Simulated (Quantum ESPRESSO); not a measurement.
## Variants of one calculation on Ca (Fm-3m, 1 atom in the cell)

```yaml
crystal:
  lattice:
    - [-2.74658, 0.00000, 2.74658]
    - [0.00000, 2.74658, 2.74658]
    - [-2.74658, 2.74658, 0.00000]
  atoms:
    - { symbol: Ca, position: [0.00000, 0.00000, 0.00000] }
```

Base run A: PBEsol, PseudoDojo standard norm-conserving (PBESOL) pseudopotentials run with Quantum ESPRESSO, self-consistent single point.

Its settings: ecutwfc = 70 Ry; occupations = smearing; smearing = fd; degauss = 0.0036749 Ry; potentials = {Ca: Ca.upf}; K_POINTS = automatic 10 10 10 0 0 0; conv_thr = 1e-10 Ry.

The starting cell comes from a database of computed structures (which also holds hypothetical and non-ambient phases and stackings), without a prior relaxation at this level. Its lattice was rescaled by a random factor within 2.5 % of one.

ΔF is the free energy per atom less that of run A. A dash stands where there is no value to compare (another energy zero or no entropy term, no result, no spin, no clean gap, or a mesh too coarse for one). Total energies depend on the potentials, the functional and any Hubbard or dispersion term, so they are compared only between runs that share all of them.

Runs H sample the zone with one or two k-points, far too few for so small a cell.

Run A gave: pressure (GPa) -0.38; k-points 47; valence electrons 10.

Runs:
- B: nosym: default → true
- C: K_POINTS: automatic 10 10 10 0 0 0 → automatic 25 25 25 0 0 0
- D: ecutwfc: 70 Ry → 42 Ry
- E: degauss: 0.0036749 Ry → 0.002205 Ry; K_POINTS: automatic 10 10 10 0 0 0 → automatic 8 8 8 0 0 0
- F: ecutrho: default → 560 Ry
- G: nbnd: default → 21
- H: 2 x 2 x 1 supercell at the zone centre alone; K_POINTS: automatic 10 10 10 0 0 0 → automatic 1 1 1 0 0 0
- I: input_dft: default → rpbe; potentials: PseudoDojo standard norm-conserving (PBE) [RPBE]
- J: mixing_beta: default → 0.3
- K: input_dft: default → wc; potentials: PseudoDojo standard norm-conserving (PBE) [Wu-Cohen GGA]
- L: conv_thr: 1e-10 Ry → 1e-13 Ry

Task: What does run I change against A?

Result: The pressure goes from -0.38 to 1.21 GPa.

Task: What does run C change against A?

Result: The free energy goes up by 1.4 meV/atom and the pressure stays at -0.38 GPa.

```tsv
run	ΔF (meV/atom)	pressure (GPa)	k-points	valence electrons
A	0.00	-0.38	47	10
B	0.00	-0.38	504	10
C	1.37	-0.38	455	10
D	198.7	-4.24	47	10
E	4.9	-0.41	29	10
F	0.00	-0.38	47	10
G	0.00	-0.38	47	10
H	-497.2	-3.98	1	40
I	–	1.21	47	10
J	0.00	-0.38	47	10
K	–	-0.34	47	10
L	0.00	-0.38	47	10
```
